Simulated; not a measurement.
A junction of CdS and CdSe (zinc blende or diamond type) with the (110) plane, the lattice of CdS, plain interfaces has a valence offset of +0.66 eV and a conduction offset of -0.09 eV (CdSe less CdS; cell of 7/7 layers).

Plane-wave PAW runs of the program at 420 eV without spin–orbit coupling: superlattices relaxed at PBE give the line-up of the potential, and HSE06 the edges of the strained bulks, on coarser meshes and at the points of PBE's edges. Conduction edges are the lowest valleys, and lattices are PBE's, which mostly lie over measured ones. Materials are held in the type named, stable or not, and perovskites are cubic and untilted by symmetry.

The pair is picked from cases where an offset moves by 0.05 eV or more; larger jumps than 0.2 eV per 1 % of strain, or 0.6 eV, are left out as doubtful line-ups.

Question: How do they change on going to the lattice of InP, all else kept?

Answer: The valence offset moves by -0.06 eV to +0.60 eV, and the conduction offset stays within 0.05 eV, at -0.08 eV.
